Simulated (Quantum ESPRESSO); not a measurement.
Several settings converged on TiAl (P4mm, 2 atoms in the cell)

```
TiAl
1.0
    2.84415     0.00000     0.00000
    0.00000     2.84415     0.00000
    0.00000     0.00000     4.09035
Ti Al
1 1
Cartesian
  0.00000   0.00000   0.05000
  1.42207   1.42207   2.04517
```

Base method: PBE, SSSP 1.1.2 efficiency (PBE) pseudopotentials (plane waves; Quantum ESPRESSO 7.5).

Base settings: ecutwfc = 50 Ry; ecutrho = 400 Ry; occupations = smearing; smearing = gaussian; degauss = 0.0073499 Ry; potentials = {Ti: ti_pbe_v1.4.uspp.F.UPF, Al: Al.pbe-n-kjpaw_psl.1.0.0.UPF}; K_POINTS = automatic 7 7 5 0 0 0; conv_thr = 1e-09 Ry; mixing_beta = 0.3.

The count of work is k-points × plane waves × bands × iterations; it is no time. Core times come from one kind of shared machine, to one figure; runs under 30 s give none.

**The width of Fermi-Dirac smearing**

In this ladder: smearing = fermi-dirac; K_POINTS = automatic 12 12 8 0 0 0.

Narrow widths need finer meshes than wide ones, so the last steps can hold mesh noise.

Only quantities that move along the ladder and can be compared are tabulated; pressure and forces are left out, as mesh noise rules them at narrow widths.

```csv
degauss,free energy less the last step's (meV/atom),energy extrapolated to zero width less the last step's (meV/atom)
0.073499 Ry,-1370.66,-86.84
0.036749 Ry,-352.92,-1.96
0.02205 Ry,-125.98,-1.94
0.0147 Ry,-54.80,-0.76
0.0073499 Ry,-10.96,0.38
0.0036749 Ry,0.00,0.00
```

Widest degauss that holds the free energy within 5 meV/atom: not settled: the last two steps still differ by 11 meV/atom, over half the tolerance, so the ladder does not show it.

Widest degauss that holds the energy extrapolated to zero width within 1 meV/atom of the last step, with all finer ones: 0.0147 Ry; the step before is off by 1.9 meV/atom.

The extrapolation to zero width removes most of the smearing's effect on the energy.

**The width of Methfessel-Paxton smearing**

In this ladder: smearing = methfessel-paxton; K_POINTS = automatic 12 12 8 0 0 0.

Narrow widths need finer meshes than wide ones, so the last steps can hold mesh noise.

Only quantities that move along the ladder and can be compared are tabulated; pressure and forces are left out, as mesh noise rules them at narrow widths.

| degauss | free energy less the last step's (meV/atom) |
|---|---|
| 0.073499 Ry | -1.38 |
| 0.036749 Ry | 0.03 |
| 0.02205 Ry | 0.88 |
| 0.0147 Ry | 0.58 |
| 0.0073499 Ry | 0.05 |
| 0.0036749 Ry | 0.00 |

Widest degauss that holds the free energy within 0.5 meV/atom of the last step, with all finer ones: 0.0073499 Ry; the step before is off by 0.58 meV/atom.

**The mesh under tetrahedron occupations**

In this ladder: occupations = tetrahedra_opt; smearing = default; degauss = default.

Only quantities that move along the ladder and can be compared are tabulated.

```tsv
K_POINTS	free energy less the last step's (meV/atom)	pressure (GPa)	largest difference of a force vector from the last step's (eV/Å)	count of work / last	core time / last (rough)
automatic 5 5 4 0 0 0	52.89	-1.36	0.075	0.014	–
automatic 6 6 4 0 0 0	24.57	-1.58	0.031	0.024	–
automatic 7 7 5 0 0 0	11.58	-1.84	0.016	0.024	–
automatic 9 9 7 0 0 0	10.24	-1.85	0.016	0.057	–
automatic 11 11 8 0 0 0	3.76	-1.94	0.003	0.10	–
automatic 14 14 10 0 0 0	2.30	-1.96	0.004	0.21	0.2
automatic 17 17 12 0 0 0	1.16	-1.96	0.004	0.30	0.3
automatic 22 22 15 0 0 0	0.37	-1.96	0.001	0.60	0.6
automatic 27 27 19 0 0 0	0.00	-1.97	0.000	1.0	1
```

Coarsest K_POINTS that holds the free energy within 2 meV/atom of the last step, with all finer ones: automatic 17 17 12 0 0 0, at 0.30 of the last step's count of work and about 0.3 of the last step's time; the step before is off by 2.3 meV/atom.

Coarsest K_POINTS that holds the pressure within 0.5 GPa of the last step, with all finer ones: automatic 6 6 4 0 0 0, at 0.024 of the last step's count of work; the step before is off by 0.61 GPa.

Coarsest K_POINTS that holds the forces within 0.02 eV/Å of the last step, with all finer ones: automatic 7 7 5 0 0 0, at 0.024 of the last step's count of work; the step before is off by 0.031 eV/Å.

On the base run: the starting cell has typed, rounded lattice constants, without a prior relaxation at this level. Its lattice was rescaled by up to half a per cent. One atom was moved a little off its site on purpose. Spin polarisation is off.

Left out of this page: 4 runs of the series outside the window shown, repeating another row's setting, or not comparable.
